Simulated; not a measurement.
YN: response to strain

The parent structure is YN in the rock salt structure (space group Fm-3m, No. 225; a = 4.896 Å). Axes: x, y, z lie along the cube axes.

Strains are applied to the cell and any free atomic positions relax.

Computed with r2SCAN, without spin-orbit coupling.

Notes on the quantities. pressure: mean of the normal stresses, compression positive.

```tsv
case	electron mass	band gap	pressure	volume per atom
base	1.3 mₑ along k, 0.15 mₑ across (at X)	0.58 eV	0.00 GPa	14.67 Å³
uniaxial strain ε_zz = −3.00 %	1.2 mₑ along k, 0.14 mₑ across (at X)	0.36 eV	5.88 GPa	14.23 Å³
uniaxial strain ε_zz = −2.50 %	1.2 mₑ along k, 0.14 mₑ across (at X)	0.40 eV	4.78 GPa	14.30 Å³
uniaxial strain ε_zz = −2.00 %	1.2 mₑ along k, 0.14 mₑ across (at X)	0.44 eV	3.73 GPa	14.37 Å³
uniaxial strain ε_zz = −1.50 %	1.2 mₑ along k, 0.14 mₑ across (at X)	0.48 eV	2.73 GPa	14.45 Å³
uniaxial strain ε_zz = −1.00 %	1.3 mₑ along k, 0.14 mₑ across (at X)	0.51 eV	1.78 GPa	14.52 Å³
uniaxial strain ε_zz = −0.50 %	1.3 mₑ along k, 0.15 mₑ across (at X)	0.55 eV	0.87 GPa	14.59 Å³
```

Effective masses come from finite differences of ±0.01 Å⁻¹. Along k means along the line from Γ to the band edge. Stability against distortions was not tested.
